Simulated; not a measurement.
SiO2 (C2/c, No. 15), treated with PBE-D3(BJ) (PAW).

Run with plane-wave cutoff 500 eV, 8×8×6 k mesh (along the axes of the cell as run), Fermi–Dirac smearing 0.05 eV, scalar-relativistic PAW data made under PBE.

Cell (relaxed at this level):

```xyz
24
Lattice="3.5870 -6.2251 0.0014 3.5870 6.2251 0.0014 -3.5286 0.0000 6.2280" Properties=species:S:1:pos:R:3 pbc="T T T"
Si     4.6389     1.7586     0.4520
Si     0.7709     1.7586     2.6647
Si    -0.9934    -1.7586     5.7787
Si     2.8746    -1.7586     3.5660
Si     3.7145     1.1435     3.3751
Si    -1.8333     1.1435     5.9697
Si    -0.0690    -1.1435     2.8557
Si     5.4787    -1.1435     0.2610
O      1.7935    -3.1125     0.0007
O      0.0292     3.1125     3.1147
O      0.9406    -4.5406     4.6724
O      2.7049     4.5406     1.5584
O     -0.2656     1.5607     5.8341
O      2.1468     1.5607     3.5106
O      3.9111    -1.5607     0.3966
O      1.4987    -1.5607     2.7201
O      4.3308     1.8328     2.0454
O      1.0789     1.8328     1.0713
O     -0.6853    -1.8328     4.1853
O      2.5665    -1.8328     5.1594
O     -0.2006     0.4801     2.9716
O      5.6103     0.4801     0.1451
O      3.8461    -0.4801     3.2591
O     -1.9649    -0.4801     6.0856
```

Estimate the band gap that the calculation returns.


- band gap = 5.69 eV (on the SCF k mesh)

Note: the relaxation could not lower the start's symmetry, so the cell can be a saddle point above a distorted one.

Computed values are for the static lattice.
